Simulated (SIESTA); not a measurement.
```yaml
crystal:
  lattice:
    - [4.67872, 0.00000, 0.00000]
    - [-2.33936, 4.05189, 0.00000]
    - [0.00000, 0.00000, 10.47531]
  atoms:
    - { symbol: Hg, position: [0.31614, 0.31614, 0.00000] }
    - { symbol: Hg, position: [0.68386, 0.00000, 0.33333] }
    - { symbol: Hg, position: [0.00000, 0.68386, 0.66667] }
    - { symbol: Te, position: [0.48557, 0.48557, 0.50000] }
    - { symbol: Te, position: [0.51443, 0.00000, 0.83333] }
    - { symbol: Te, position: [0.00000, 0.51443, 0.16667] }
```

Level of theory: LDA PW92, numerical atomic orbitals DZP, PseudoDojo LDA standard norm-conserving potentials (rewritten from UPF to PSML) in SIESTA.

The set-up and first iterations of a SIESTA log for HgTe (P3_121, 6 atoms in the cell):

```
reinit: Reading from file input.fdf

reinit: System Name: HgTe
reinit: System Label: hgte

coor:   Atomic-coordinates input format  =     Cartesian coordinates
coor:                                          (in units of alat)

siesta: Atomic coordinates (Bohr) and species
siesta:      1.39757   2.42067   0.00000  1        1
siesta:      6.04634   0.00000   6.59848  1        2
siesta:     -3.02317   5.23629  13.19698  1        3
siesta:      2.14658   3.71799   9.89773  2        4
siesta:      4.54833   0.00000  16.49621  2        5
siesta:     -2.27417   3.93897   3.29925  2        6

siesta: System type = bulk

initatomlists: Number of atoms, orbitals, and projectors:      6   111   174

siesta: ******************** Simulation parameters ****************************
redata: Spin configuration                          = none
redata: Time-Reversal Symmetry                      = T
redata: Number of Atomic Species                    =        2
   [... lines left out ...]
diag: Use parallel 2D distribution                  =   F
diag: Parallel block-size                           = 64
diag: Parallel distribution                         =     1 x     1
diag: Used triangular part                          = Lower
diag: Absolute tolerance                            =  0.100E-15
diag: Orthogonalization factor                      =  0.100E-05
diag: Memory factor                                 =  1.0000

superc: Internal auxiliary supercell:     5 x     5 x     3  =      75
superc: Number of atoms, orbitals, and projectors:    450   8325  13050

                        Begin Broyden opt. move =      0

superc: Internal auxiliary supercell:     5 x     5 x     3  =      75
superc: Number of atoms, orbitals, and projectors:    450   8325  13050

outcell: Unit cell vectors (Ang):
        4.678717    0.000000    0.000000
       -2.339359    4.051888    0.000000
        0.000000    0.000000   10.475306

outcell: Cell vector modules (Ang)   :    4.678717    4.678717   10.475306
outcell: Cell angles (23,13,12) (deg):     90.0000     90.0000    120.0000
outcell: Cell volume (Ang**3)        :    198.5871
new_DM -- step:     1
Initializing Density Matrix...

Attempting to read DM from file... Failed...
DM filled with atomic data:

InitMesh: MESH = 60 x 60 x 160 = 576000
InitMesh: Mesh cutoff (required, used) =   600.000   606.024 Ry

stepf: Fermi-Dirac step function
        iscf     Eharris(eV)        E_KS(eV)     FreeEng(eV)     dDmax    Ef(eV) dHmax(eV)
   scf:    1   -21834.191199   -22015.269469   -22015.269472  1.538544 -0.166467 43.347228
   scf:    2   -22191.372643   -22125.998335   -22125.998335  0.564465 -1.925761 12.567465
   scf:    3   -22137.257529   -22132.786437   -22132.786437  0.283268 -2.033681  4.012294
   scf:    4   -22128.878836   -22131.939314   -22131.939314  0.380016 -2.363318  5.517354
   scf:    5   -22134.208528   -22133.407869   -22133.407869  0.259003 -2.338338  0.654577
   scf:    6   -22133.349583   -22133.380111   -22133.380111  0.013658 -2.363240  0.986058
   scf:    7   -22133.452130   -22133.432096   -22133.432096  0.046289 -2.342790  0.075535
   scf:    8   -22133.432485   -22133.432363   -22133.432363  0.002797 -2.339469  0.001342
```

The run relaxes atoms and cell together by Broyden steps, at most 40 of them, to a largest force of 0.02 eV/Å and a stress tolerance of 0.05 GPa.

Question: Will this run converge, and how will it end?

Answer: The relaxation ended unconverged: it used up its 40 steps with a largest force of still 0.28 eV/Å. The self-consistency itself converged, so the last energy and forces belong to an unrelaxed geometry. More steps or a restart from the last geometry would be needed. The log goes on:

```
mix: Pulay -- inversion failed, > SVD [rank/size] 6 / 7
   scf:    9   -22133.432345   -22133.432356   -22133.432356  0.000457 -2.336229  0.012281
   scf:   10   -22133.432368   -22133.432363   -22133.432363  0.000476 -2.339732  0.001159
   scf:   11   -22133.432363   -22133.432363   -22133.432363  0.000045 -2.340063  0.000042
SCF Convergence by DM+H criterion
max |DM_out - DM_in|         :     0.0000446352
max |H_out - H_in|      (eV) :     0.0000424762
SCF cycle converged after 11 iterations

Using DM_out to compute the final energy and forces

siesta: E_KS(eV) =           -22133.4324

siesta: E_KS - E_eggbox =    -22133.4324

siesta: Atomic forces (eV/Ang):
     1    0.043818    0.075895   -0.000000
     2   -0.090726   -0.000334    0.000751
     3    0.045074   -0.078739   -0.000751
     4    0.005749    0.009959   -0.000000
     5   -0.010862    0.000975   -0.000849
     6    0.006276   -0.008919    0.000850
   Tot   -0.000672   -0.001163   -0.000000
   Max    0.090726
   Res    0.036905    sqrt( Sum f_i^2 / 3N )
   Max    0.090726    constrained

Stress tensor Voigt[x,y,z,yz,xz,xy] (kbar):       42.01       41.97       69.66        0.06       -0.10       -0.03
(Free)E + p*V (eV/cell)   -22139.7800
Target enthalpy (eV/cell)   -22133.4324

   [... lines left out ...]
siesta: Pressure (static):        -51.21228894  kBar
siesta: Pressure (total):        -51.21228894  kBar
No target stress found, assuming hydrostatic MD.TargetPressure.
Target stress (kBar)
outcell: Cell volume (Ang**3)        :    169.1137
        iscf     Eharris(eV)        E_KS(eV)     FreeEng(eV)     dDmax    Ef(eV) dHmax(eV)
siesta: Pressure (static):          3.31205684  kBar
siesta: Pressure (total):          3.31205684  kBar
outcell: Cell volume (Ang**3)        :    169.1137
siesta: FreeEng =    -22134.161980
   [... lines left out ...]

siesta: Constrained stress tensor (static) (eV/Ang**3):
siesta:    -0.006482    0.001800    0.002726
siesta:     0.001800   -0.004404   -0.001574
siesta:     0.002726   -0.001574    0.004684

siesta: Cell volume =        169.113722 Ang**3

siesta: Pressure (static):
siesta:                Solid            Molecule  Units
siesta:           0.00002251          0.00005024  Ry/Bohr**3
siesta:           0.00206722          0.00461237  eV/Ang**3
siesta:           3.31205684          7.38983315  kBar
```

The starting cell comes from a database of computed structures (which also holds hypothetical and non-ambient phases and stackings), without a prior relaxation at this level. Its lattice was rescaled by up to half a per cent. Values carry the incompleteness of an atom-centred basis.

The run was DFT, LDA PW92, numerical atomic orbitals DZP, PseudoDojo LDA standard norm-conserving potentials (rewritten from UPF to PSML). Main settings of its input:

- XC.functional: LDA
- XC.authors: PW92
- potentials: PseudoDojo LDA standard
- PAO.BasisSize: DZP
- PAO.EnergyShift: 0.01 Ry
- MeshCutoff: 600 Ry
- kgrid.MonkhorstPack: 2 2 1
- OccupationFunction: FD
- ElectronicTemperature: 20 meV
- MaxSCFIterations: 150
- SCF.Mixer.Method: Pulay
- SCF.Mixer.Weight: 0.2
